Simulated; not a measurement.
# Defect calculation: V_Ag+Au_Ag in fcc Ag

Level of theory: PBE, PAW (plane waves to 420 eV). Details: 32-site cell; 6×6×6 shifted k-points; start: the Ag site; Ag 2.93 Å away; no spin–orbit coupling; energies good to tenths of an eV; the relaxation kept the symmetry of the starting site; relaxed from one start, so a lower configuration may exist.

Neighbours after relaxation, in Å: of the emptied site: Ag 2.89, Ag 2.89, Ag 2.89, Ag 2.89, Ag 2.90, Ag 2.90, Ag 2.90, Ag 2.90 (the shell may go on); of the Au atom: Ag 2.90, Ag 2.90, Ag 2.90, Ag 2.90, Ag 2.93, Ag 2.93, Ag 2.94, Ag 2.94 (the shell may go on).

Formation energies E_f are those of the neutral cell. Chemical conditions: host crystal and elements as references (Δμ(Ag) = 0.00 eV, Δμ(Au) = 0.00 eV; Au taken from its element, since no compound that bounds it was computed at this level; only phases computed here count, gases as isolated molecules at 0 K). Reference phases: Ag: fcc Ag, Au: fcc Au.

The name describes the start; the neighbours show where the atoms ended.

| charge | moment (μB) | point group | largest move off a lattice site (Å) | E_f, host crystal and elements as references (eV) |
|---|---|---|---|---|
| 0 | not spin-polarised | C2v | 0.04 | 0.61 |

Point groups are those of the whole cell at tolerances of 0.03 and 0.1 Å ("near" where only the looser one holds); none is given for unsettled states.

All states together cost around 19 core-minutes (rough).
